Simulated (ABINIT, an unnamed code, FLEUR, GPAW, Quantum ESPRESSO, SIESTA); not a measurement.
Code comparison for BeO (P6_3mc, 8 atoms in the cell)

Self-consistent single point.

```yaml
crystal:
  lattice:
    - [2.71731, 0.00000, 0.00000]
    - [-1.35866, 2.35326, 0.00000]
    - [0.00000, 0.00000, 8.89578]
  atoms:
    - { symbol: Be, position: [0.00000, 0.00000, 0.00000] }
    - { symbol: Be, position: [0.00000, 0.00000, 0.50000] }
    - { symbol: Be, position: [0.66667, 0.33333, 0.75018] }
    - { symbol: Be, position: [0.33333, 0.66667, 0.25018] }
    - { symbol: O, position: [0.00000, 0.00000, 0.81216] }
    - { symbol: O, position: [0.00000, 0.00000, 0.31216] }
    - { symbol: O, position: [0.66667, 0.33333, 0.56329] }
    - { symbol: O, position: [0.33333, 0.66667, 0.06329] }
```

All programs got the same cell, k-point mesh and kind of occupations (in the unnamed code's words: kpoints.mp_grid.grid = 14 14 4; scf.occupations.method = gaussian; scf.occupations.width = 0.2 eV); potentials, basis and cutoffs are each program's usual ones.

```tsv
code	model	pressure (GPa)	largest force (eV/Å)	gap on the mesh (eV)	k-points	cutoff
GPAW	PBE, GPAW PAW datasets PBE (gpaw-data 1.0.1)	–	0.220	–	72	950 eV
unnamed code	PBE, default PAW files	-3.85	0.217	7.257	72	420 eV
Quantum ESPRESSO	PBE, GBRV 1.5 ultrasoft (PBE) pseudopotentials	-2.61	0.216	7.295	72	40 Ry
ABINIT	PBE, norm-conserving pseudopotentials (PseudoDojo nc-sr-05 PBE standard)	-3.34	0.217	7.312	72	44 Ha
SIESTA	GGA PBE, numerical atomic orbitals DZP, PseudoDojo PBE standard norm-conserving potentials (rewritten from UPF to PSML)	-6.80	0.234	7.219	429	grid 350 Ry
FLEUR	PBE, all-electron FLAPW (FLEUR), scalar-relativistic valence	–	0.226	7.337	72	Kmax 4.1 1/bohr
```

Size of the force on each atom (eV/Å): Sizes of forces hide their directions.

```json
[
 {"code": "GPAW", "Be1": "0.148", "Be2": "0.148", "Be3": "0.045", "Be4": "0.045", "O5": "0.118", "O6": "0.118", "O7": "0.220", "O8": "0.220"},
 {"code": "unnamed code", "Be1": "0.154", "Be2": "0.154", "Be3": "0.048", "Be4": "0.048", "O5": "0.111", "O6": "0.111", "O7": "0.217", "O8": "0.217"},
 {"code": "Quantum ESPRESSO", "Be1": "0.150", "Be2": "0.150", "Be3": "0.049", "Be4": "0.049", "O5": "0.115", "O6": "0.115", "O7": "0.216", "O8": "0.216"},
 {"code": "ABINIT", "Be1": "0.153", "Be2": "0.153", "Be3": "0.048", "Be4": "0.048", "O5": "0.112", "O6": "0.112", "O7": "0.217", "O8": "0.217"},
 {"code": "SIESTA", "Be1": "0.097", "Be2": "0.097", "Be3": "0.060", "Be4": "0.060", "O5": "0.174", "O6": "0.174", "O7": "0.234", "O8": "0.234"},
 {"code": "FLEUR", "Be1": "0.156", "Be2": "0.156", "Be3": "0.047", "Be4": "0.047", "O5": "0.115", "O6": "0.115", "O7": "0.226", "O8": "0.226"}
]
```

A dash marks a value that a program does not give, or that is left out as unsure.

No gap is tabulated for GPAW: it is not read from that output, or partly filled or unconverged empty levels leave it unsure.

Gaps are read on the mesh.

The spread over the programs that give each value: pressure within 4.19 GPa; largest force within 0.018 eV/Å; gap on the mesh within 0.118 eV.

The starting cell was generated: these elements placed on a structure prototype, without a prior relaxation; it need not be a known phase or ordering of this composition. Its lattice was rescaled by a random factor within 2.5 % of one.

### Question
Why do the programs differ, and what cannot be compared?

### Answer
Differences of this kind can come from the potentials, where these differ, and from what each basis and cutoff leave unconverged. The valence holds different numbers of electrons (GPAW 32, the unnamed code 32, Quantum ESPRESSO 40, ABINIT 40, SIESTA 40, FLEUR 32). The zero of total energies and Fermi levels follows the potentials and each program's conventions, so they are not compared here. SIESTA uses small atom-centred bases, whose incompleteness enters pressures, forces and empty levels differently from a plane-wave cutoff. FLEUR treats all electrons, but the usual bases taken here (sphere radii, linearisation, local orbitals, empty states) were not tested for convergence, so the values are no reference for the others. The unnamed code's pressure is given at a fixed set of plane waves, as the other plane-wave codes print theirs; with its correction for the finite basis it is -2.99 GPa (the shift of 0.86 GPa shows how far the cutoff is from converged). The pressure of GPAW is left out: its cutoff lies under the one at which its stress was checked. The programs reduce the same mesh by symmetry to different extents, which changes the work and not the result. In the pressure, SIESTA (by 3.45) lies more than 1 GPa from the median of the plane-wave programs.

Keys are those of the unnamed code.
